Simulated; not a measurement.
**Cubic perovskite KMgF₃**

Calculation: LDA (plane waves, PAW).

Numerical settings: plane-wave cutoff 520 eV, 6×6×6 k mesh, perturbation theory, scalar-relativistic PAW data made under PBE.

Cell: measured lattice: a = b = c = 3.990 Å, α = β = γ = 90.00°.

```json
{
 "electronic dielectric constant ε∞": "2.13",
 "static_dielectric_constant": "7.99"
}
```

Measured, for comparison: high-frequency dielectric constant 1.85 (room temperature, no zero-point or thermal correction; as tabulated in Dubrovin et al. (2021), arXiv:2110.13026); static dielectric constant 5.39 (room temperature, no zero-point or thermal correction, our sources range from 5.39 to 6.97; as tabulated in Dubrovin et al. (2021), arXiv:2110.13026). Computed (rounded) less measured: high-frequency dielectric constant +15 % (likely overstated, since the crystal's refractive index squared lies above the tabulated value), static dielectric constant not scored (sources differ).

Note: the cell isn't this level's own, so it is under some stress, which shifts stiffness and frequencies.

It cost very roughly 8 core-minutes of CPU time.

The program is a quantum-chemistry and plane-wave code.
